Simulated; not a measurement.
Terminations of the (111)A surface of zinc-blende InP (In plane on top), measured from the surface '2x2 with 3 H on 4 top atoms'. Atoms come from or go to: Al: fcc Al, Br: ½ Br2(g), H: ½ H2(g), In: tetragonal indium, O: ½ O2(g), P: black phosphorus, Si: silicon. ΔE is the energy of forming the row's surface from that one (negative: more stable at these reservoirs); the vacuum level's shift is aligned on the shared bottom. No zero-point or thermal terms. These are constructed structures in small cells; real faces may alloy, dewet or reconstruct in larger ones, and not all known structures of the face are among them. Slabs of about 14 Å, Fermi-Dirac smearing of 0.025 eV. Bottom of the slabs: H caps. Relaxed from the named starts with such symmetry as they have, on meshes of like density; energies extrapolated to zero smearing; spin only where a row says so; no spin-orbit coupling, no U. Brackets mark spin-polarised runs, whose order is one that fits the cell. Where a second, spin-polarised start was run, the lower counts. A dash marks a value that is undefined for that row (no clear gap, or no work function of a gapped slab) or was not read reliably on its mesh.

Method: PBE (plane waves to 420 eV, PAW).

| surface | atoms added per 1x1 | ΔE per 1x1 (eV) | slab gap (eV) | shift of the vacuum level (eV) | work function (eV) |
|---|---|---|---|---|---|
| 2x2 with 2 H on 4 top atoms [spin, 0.8 μB a cell] | -0.25 H | … | – | -0.33 | 4.43 |
| 2x2 O adatom at H3 [spin, 0.9 μB a cell] | -0.75 H, +0.25 O | -0.13 | – | -0.64 | – |
| relaxed from the ideal In-terminated 1x1 (like top atoms buckled by 1.6 Å) [spin start, no net moment] | -0.75 H | 0.22 | – | -1.32 | 2.90 |
| 2x2 P adatom at T4 | -0.75 H, +0.25 P | 0.31 | 0.51 | -0.45 | – |
| Br on every top atom [spin start, no net moment] | +1 Br, -0.75 H | … | – | 1.43 | 6.99 |
| OH on every top atom [spin start, no net moment] | +0.25 H, +1 O | -2.32 | – | 1.17 | 6.77 |
| 2x2 In adatom at T4 | -0.75 H, +0.25 In | 0.19 | – | -0.86 | – |
| 2x2 O adatom at T4 [spin start, no net moment] | -0.75 H, +0.25 O | -0.18 | – | -0.68 | 4.15 |
| 2x2 Al adatom at H3 | +0.25 Al, -0.75 H | 0.35 | 0.31 | -1.06 | – |
| 2x2 Si adatom at T4 [spin, 0.8 μB a cell] | -0.75 H, +0.25 Si | … | – | -0.71 | 3.99 |
| 2x2 P adatom at H3 | -0.75 H, +0.25 P | 0.19 | 0.35 | -0.21 | – |
| 2x2 P adatom at T1 (2 In–P bonds formed) | -0.75 H, +0.25 P | 0.24 | 0.29 | -0.25 | – |

**Question.** Some entries are withheld; supply them.

**Answer.** 
- 2x2 with 2 H on 4 top atoms [spin, 0.8 μB a cell], ΔE per 1x1 (eV): 0.12
- Br on every top atom [spin start, no net moment], ΔE per 1x1 (eV): -1.34
- 2x2 Si adatom at T4 [spin, 0.8 μB a cell], ΔE per 1x1 (eV): 0.45
